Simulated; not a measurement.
Terminations of the (111) surface of silicon, measured from the surface 'H on every dangling bond'. Atoms come from or go to: B: alpha boron, Br: ½ Br2(g), C: graphite, Cl: ½ Cl2(g), F: ½ F2(g), Ge: germanium, H: ½ H2(g), S: ⅛ S8(g), Si: silicon. ΔE is the energy of forming the row's surface from that one (negative: more stable at these reservoirs); the vacuum level's shift is aligned on the shared bottom. No zero-point or thermal terms. These are constructed structures in small cells; real faces may alloy, dewet or reconstruct in larger ones, and not all known structures of the face are among them. Slabs of about 12 Å, Fermi-Dirac smearing of 0.025 eV. Bottom of the slabs: built like the top, H on every dangling bond, free. Relaxed from the named starts with such symmetry as they have, on meshes of like density; energies extrapolated to zero smearing; spin only where a row says so; no spin-orbit coupling, no U. Brackets mark spin-polarised runs, whose order is one that fits the cell. A dash marks a value that is undefined for that row (no clear gap, or no work function of a gapped slab) or was not read reliably on its mesh.

These are PBE (plane waves to 420 eV, PAW) values and carry that method's errors.

```csv
surface,atoms added per 1x1,ΔE per 1x1 (eV),slab gap (eV),shift of the vacuum level (eV),work function (eV)
SH on every dangling bond,+1 S,-0.64,0.76,0.38,–
Br on every dangling bond,"+1 Br, -1 H",-1.08,0.88,0.73,–
"B on one of 1 atoms under the surface, no caps","+1 B, -1 H, -1 Si",?,–,-0.38,–
F on every dangling bond,"+1 F, -1 H",-3.57,0.89,1.95,–
CH3 on every dangling bond,"+1 C, +2 H",?,?,-0.88,–
"C on one of 1 atoms under the surface, no caps [spin, 0.8 μB a cell]","+1 C, -1 H, -1 Si",3.48,–,-0.21,4.39
"Ge on the surface atoms and those under them, H on every dangling bond","+2 Ge, -2 Si",?,0.60,0.01,–
"Ge on one of 1 atoms of the third shell, H on every dangling bond","+1 Ge, -1 Si",0.08,0.93,0.00,–
"B on one of 1 atoms under the surface, H on every dangling bond [spin start, no net moment]","+1 B, -1 Si",1.88,–,1.21,6.14
"Ge on all surface atoms, H on every dangling bond","+1 Ge, -1 Si",0.19,0.91,0.01,–
"no caps [spin, 1.0 μB a cell]",-1 H,1.13,–,0.18,–
"C on one of 1 atoms under the surface, Cl on every dangling bond (1 C–Si bonds formed)","+1 C, +1 Cl, -1 H, -1 Si",0.64,–,0.81,5.44
```

**Question.** Complete the blanks.

**Answer.** 
- B on one of 1 atoms under the surface, no caps, ΔE per 1x1 (eV): 1.73
- CH3 on every dangling bond, ΔE per 1x1 (eV): -0.82
- CH3 on every dangling bond, slab gap (eV): 0.98
- Ge on the surface atoms and those under them, H on every dangling bond, ΔE per 1x1 (eV): 0.28
